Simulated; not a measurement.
Output of an unnamed-code run (abridged):

```
Pseudopotentials: kind: paw
Pseudopotential: Co, paw, valence charge 17
Pseudopotential: Pd, paw, valence charge 18
Crystal: 4 atoms, lattice volume = 59.040 Å³
Basis set: ecut = 420 eV, 1189 PW (Γ), exchange–correlation on 54×54×54 points (8 copies of the dense FFT grid, shifted against one another)
Bands: 47, of which v1, the nominal top of the filled ones, is band 36 counted from 1 (35 counted from 0)
Symmetry: 48 space group operations
Space group: Pm-3m (ITA 221), of the structure as read, at distance tolerance 3.9e-5 Å
Magnetic group: BNS 221.92 (UNI 1594), of the structure as read, at distance tolerance 3.9e-5 Å
k-points: 35 of 729
PAW frozen core: Co, regenerated for the run's functional, and the local potential with it
PAW frozen core: Pd, regenerated for the run's functional, and the local potential with it
Initial density: superposition of atomic densities (chi_scale 0.1, normalization cell)
Starting moments: Σ|m| = 6 μB on 4 of 4 sites
Initial wavefunctions: pseudopotential atomic-orbital guess
Eigensolver: davidson
Functional: x = pbesol(κ = 0.804, μ = 0.12345679012345678), c = pbesol(β = 0.046)
SCF iter   1: F=—  HF=-25817.214465 eV  |F-HF|=—  |Δ(HF+E_count)|=         —  Δρ=1.60e-1 (↑1.33e-1 ↓1.60e-1)  dr2=4.28e1  dr2_m=4.37e0  M=3.031 μB ∫|m|=3.137 μB  β_m=0.30  ethr=3.10e-3  ⟨swp⟩=5.5  Hψ=10924  notcnv=0  defer=33
Mixer restart at iter 1: flushing history
all-band conjugate gradients solve this SCF's bands
preconditioner: auto → Kerker (q_TF=auto, 2.813 Å⁻¹)
spin=Collinear: Kerker preconditioning applied to the charge; magnetization (m = ρ↑ − ρ↓) channel mixes plain (no charge-response kernel on spin).
SCF iter   2: F=—  HF=-25814.320820 eV  |F-HF|=—  |Δ(HF+E_count)|=    2.89e0  Δρ=7.26e-2 (↑7.26e-2 ↓6.06e-2)  dr2=8.81e0  dr2_m=1.05e0  M=3.281 μB ∫|m|=3.453 μB  β_m=0.41  ethr=3.10e-3  ⟨swp⟩=3.0  Hψ=6583  notcnv=0  defer=175
SCF iter   3: F=—  HF=-25812.884007 eV  |F-HF|=—  |Δ(HF+E_count)|=    1.44e0  Δρ=3.08e-2 (↑2.18e-2 ↓3.08e-2)  dr2=1.40e0  dr2_m=1.33e-1  M=3.180 μB ∫|m|=3.394 μB  β_m=0.42  ethr=3.10e-3  ⟨swp⟩=2.1  Hψ=5668  notcnv=0  defer=195
SCF iter   4: F=—  HF=-25812.767995 eV  |F-HF|=—  |Δ(HF+E_count)|=   1.16e-1  Δρ=1.88e-2 (↑1.11e-2 ↓1.88e-2)  dr2=1.65e-1  dr2_m=6.18e-2  M=3.165 μB ∫|m|=3.400 μB  β_m=0.69  ethr=1.98e-3  ⟨swp⟩=2.0  Hψ=4195  notcnv=0  defer=207
SCF iter   5: F=—  HF=-25812.779055 eV  |F-HF|=—  |Δ(HF+E_count)|=         —  Δρ=1.54e-2 (↑2.77e-3 ↓1.54e-2)  dr2=9.40e-2  dr2_m=3.46e-2  M=3.086 μB ∫|m|=3.318 μB  β_m=0.69  ethr=2.33e-4  ⟨swp⟩=2.1  Hψ=6303  notcnv=0  defer=215
Mixer restart at iter 5: flushing history
SCF iter   6: F=—  HF=-25812.821055 eV  |F-HF|=—  |Δ(HF+E_count)|=   4.20e-2  Δρ=6.00e-3 (↑6.00e-3 ↓2.41e-3)  dr2=7.16e-3  dr2_m=6.35e-3  M=3.061 μB ∫|m|=3.291 μB  β_m=0.70  ethr=1.32e-4  ⟨swp⟩=2.0  Hψ=6321  notcnv=0  defer=215
SCF iter   7: F=—  HF=-25812.812894 eV  |F-HF|=—  |Δ(HF+E_count)|=   8.16e-3  Δρ=9.89e-3 (↑1.82e-3 ↓9.89e-3)  dr2=7.08e-2  dr2_m=9.09e-3  M=3.099 μB ∫|m|=3.329 μB  β_m=0.70  ethr=1.01e-5  ⟨swp⟩=2.0  Hψ=6775  notcnv=0  defer=215
SCF iter   8: F=—  HF=-25812.805966 eV  |F-HF|=—  |Δ(HF+E_count)|=   6.93e-3  Δρ=2.29e-3 (↑8.90e-4 ↓2.29e-3)  dr2=1.52e-3  dr2_m=8.81e-4  M=3.078 μB ∫|m|=3.304 μB  β_m=0.82  ethr=1.01e-5  ⟨swp⟩=2.0  Hψ=6457  notcnv=0  defer=215
SCF iter   9: F=—  HF=-25812.809468 eV  |F-HF|=—  |Δ(HF+E_count)|=   3.50e-3  Δρ=1.05e-3 (↑2.36e-4 ↓1.05e-3)  dr2=4.27e-4  dr2_m=1.21e-4  M=3.069 μB ∫|m|=3.295 μB  β_m=0.91  ethr=2.13e-6  ⟨swp⟩=2.5  Hψ=6704  notcnv=0  defer=215
SCF iter  10: F=—  HF=-25812.809695 eV  |F-HF|=—  |Δ(HF+E_count)|=   2.27e-4  Δρ=3.48e-4 (↑1.24e-4 ↓3.48e-4)  dr2=9.49e-5  dr2_m=1.00e-5  M=3.067 μB ∫|m|=3.293 μB  β_m=0.96  ethr=6.01e-7  ⟨swp⟩=2.0  Hψ=4472  notcnv=0  defer=215
SCF iter  11: F=—  HF=-25812.809694 eV  |F-HF|=—  |Δ(HF+E_count)|=   9.76e-7  Δρ=1.02e-4 (↑2.69e-5 ↓1.02e-4)  dr2=6.70e-6  dr2_m=1.36e-6  M=3.068 μB ∫|m|=3.294 μB  β_m=0.98  ethr=1.34e-7  ⟨swp⟩=2.0  Hψ=3895  notcnv=0  defer=215
SCF iter  12: F=—  HF=-25812.809695 eV  |F-HF|=—  |Δ(HF+E_count)|=   1.03e-6  Δρ=2.97e-5 (↑7.88e-6 ↓2.97e-5)  dr2=4.27e-7  dr2_m=7.86e-8  M=3.068 μB ∫|m|=3.294 μB  β_m=0.99  ethr=9.44e-9  ⟨swp⟩=2.4  Hψ=4560  notcnv=0  defer=215
SCF iter  13: F=—  HF=-25812.809695 eV  |F-HF|=—  |Δ(HF+E_count)|=   8.08e-8  Δρ=1.08e-5 (↑2.20e-6 ↓1.08e-5)  dr2=8.13e-8  dr2_m=1.50e-8  M=3.068 μB ∫|m|=3.294 μB  β_m=0.99  ethr=6.01e-10  ⟨swp⟩=2.1  Hψ=5292  notcnv=0  defer=215
SCF iter  14: F=-25812.809695 eV  HF=-25812.809695 eV  |F-HF|=3.47e-8  |Δ(HF+E_count)|=   6.64e-9  Δρ=6.77e-6 (↑1.58e-6 ↓6.77e-6)  dr2=3.85e-8  dr2_m=3.86e-9  M=3.068 μB ∫|m|=3.294 μB  ethr=1.15e-10  ⟨swp⟩=8.1  Hψ=13275  notcnv=0
SCF 1 converged in 14 iterations: F = -25812.809695 eV  dr2 = 3.85e-8
SCF converged after 14 iterations
Magnetization: 3.0678 μB (37.0339 up, 33.9661 down)
Absolute magnetization: 3.2936 μB (∫|ρ↑−ρ↓|, with the PAW one-centre terms)
Spin contamination: 0.0962 ħ² per cell (⟨S²⟩ above its minimum at these occupations)
Per-site moments (μB) at R_I (Å): [(2.1368973549830743, 1.1357726514832054), (0.34330527556519636, 1.1357726514832054), (0.3433052755651966, 1.1357726514832054), (0.34330527556519613, 1.1357726514832054)]
Free energy (F): -25812.809695 eV
Harris-Foulkes:  -25812.809695 eV  (|F-HF|=3.47e-8)
Internal energy: -25812.594374 eV  (E = F + TS)
E sigma→0 (E₀):  -25812.702034 eV
Entropy (-TS):   -0.215321 eV (-53.830 meV/atom)
Fermi energy:    17.897502 eV
--- Per-component energies (eV) ---
  E_band       = -775.606160
  E_kinetic    = 1629.370245
  E_local      = -8580.714828  (includes V_loc(G=0)·N_el)
  E_nonlocal   = 1553.768273
  E_hartree    = 3546.333416
  E_xc         = -501.865125
  E_vxc        = -638.847469  (∫ρ·V_xc dr)
  E_paw        = -12773.740253  (= ΣΔE_a)
  E_vpaw       = -1831.840855  (= ΣTr[D̂ρ^β])
  E_aug_tail   = 0.000703  (compensation charges beyond the density's cutoff)
  E_ewald      = -10686.842799
  E_core_change = 1.095995  (= ΣΔE_core)
  E_smearing   = -0.215321  (= −TS)
  E_closure    = -0.000000  (closes the sum)
  Σ components = -25812.809695   (vs F -25812.809695, Δ=0.00e0)
--- Forces (eV/Å), atoms counted from 1 ---
  atom   1  Co     0.00000000    -0.00000000     0.00000000
   [... zero for the other atoms too ...]
  max |Σ_I F_I| component: 9.17e-28 eV/Å
--- Stress (GPa, compression-positive) ---
      -12.048232       0.000000       0.000000
        0.000000     -12.048232       0.000000
        0.000000       0.000000     -12.048232
  P = ⅓ Tr σ = -12.0482 GPa (-120.482 kbar)
  The stress holds the Pulay correction. Without it, at fixed plane waves, as pw.x and ABINIT print it: P = -12.0951 GPa
--- Band table (eV; the first three rows and the last of 70) ---
  k-point 0 ↑: bands = ["-78.1870", "-66.4425", "-66.3886", "-66.3886", "-41.5810", "-41.5810", "-41.5810", "-32.2902", "-32.2902", "-32.2902", "-32.1311", "-32.1311", "-32.1311", "-32.0136", "-32.0136", "-32.0136", "10.4157", "12.2547", "12.8047", [...]
  k-point 1 ↑: bands = ["-78.1870", "-66.4411", "-66.3900", "-66.3886", "-41.5810", "-41.5810", "-41.5810", "-32.2856", "-32.2856", "-32.2826", "-32.1324", "-32.1324", "-32.1314", "-32.0222", "-32.0171", "-32.0171", "10.5599", "12.3425", "12.8534", [...]
  k-point 2 ↑: bands = ["-78.1870", "-66.4370", "-66.3941", "-66.3886", "-41.5811", "-41.5809", "-41.5809", "-32.2727", "-32.2727", "-32.2604", "-32.1365", "-32.1365", "-32.1323", "-32.0469", "-32.0262", "-32.0262", "10.9791", "12.5832", "12.9789", [...]
  k-point 34 ↓: bands = ["-75.7314", "-66.1185", "-66.1169", "-66.1169", "-39.1835", "-39.1835", "-39.1834", "-32.0780", "-31.9723", "-31.9714", "-31.9714", "-31.7443", "-31.7443", "-31.7421", "-31.7321", "-31.7321", "12.4732", "13.0501", "13.1319", [...]
```

The structure:

```xyz
4
Lattice="3.8939 0.0000 0.0000 0.0000 3.8939 0.0000 0.0000 0.0000 3.8939" Properties=species:S:1:pos:R:3 pbc="T T T"
Co     0.0000     0.0000     0.0000
Pd     0.0000     1.9469     1.9469
Pd     1.9469     0.0000     1.9469
Pd     1.9469     1.9469     0.0000
```
Moments meant for the start (each program seeds them in its own way; μB, in the order of the atoms Co Pd Pd Pd): 3.0 1.0 1.0 1.0.

Problem. What input produced this log?

Solution. Other spellings and defaults could give the same log, and not every line can be read from it. The input that was run (DFT, PBEsol, plane waves, PAW files made with PBE):

Unnamed-code input:
```yaml
crystal:
  lattice:
    - [3.89387900, 0.00000000, 0.00000000]
    - [0.00000000, 3.89387900, 0.00000000]
    - [0.00000000, 0.00000000, 3.89387900]
  atoms:
    - { symbol: Co, position_ang: [0.00000000, 0.00000000, 0.00000000], spin: 3.0 }
    - { symbol: Pd, position_ang: [0.00000000, 1.94693950, 1.94693950], spin: 1.0 }
    - { symbol: Pd, position_ang: [1.94693950, 0.00000000, 1.94693950], spin: 1.0 }
    - { symbol: Pd, position_ang: [1.94693950, 1.94693950, 0.00000000], spin: 1.0 }
basis:
  ecutwfc: 420.0
kpoints:
  mp_grid:
    grid: [9, 9, 9]
hamiltonian:
  xc: pbesol
  pseudopotentials:
    paw: { folder: ./paw }
    kind: paw
magnetization:
  spin_polarized: true
scf:
  occupations:
    method: fermi_dirac
    width: 0.1
output:
  forces: true
  eigenvalues: true
  stress: true
```

The starting cell comes from a database of computed structures (which also holds hypothetical and non-ambient phases and stackings), without a prior relaxation at this level. Its lattice was rescaled by a random factor within 2.5 % of one. The magnetic order is the one reached from the typed start; others were not searched systematically. With a pressure of about -12 GPa the cell is away from its equilibrium volume at this level. The unnamed code's pressure includes its estimate of the finite-basis (Pulay) stress.

The unnamed code is a program for electronic structure.
